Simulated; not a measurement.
The reference is Ni3Si in the Cu3Au type structure (space group Pm-3m, No. 221; a = 3.507 Å; not spin-polarised; relaxed with 0.1 eV smearing). Axes: x, y, z lie along the cube axes.

The values are results of DFT with PBE, PAW potentials and a 420 eV plane-wave cutoff, scalar-relativistic without spin-orbit coupling, not measurements.

A first run, uniaxial strain ε_zz = +1.67 %, gives secant values C11 ≈ 310 GPa and C12 ≈ 150 GPa from its stress. A second run applies biaxial strain +0.92 %, plane normal [001], relaxed out of plane.

**Question.** What does linear elasticity predict for −ε⊥/ε∥ in the second run, and what does the run give?

**Answer.** Linear elasticity: 2 C12/C11 = 0.97. The run gives 1.00; any difference comes from nonlinear terms at these strains and numerical noise.

Stability against distortions was not tested. The final runs are not spin-polarised.
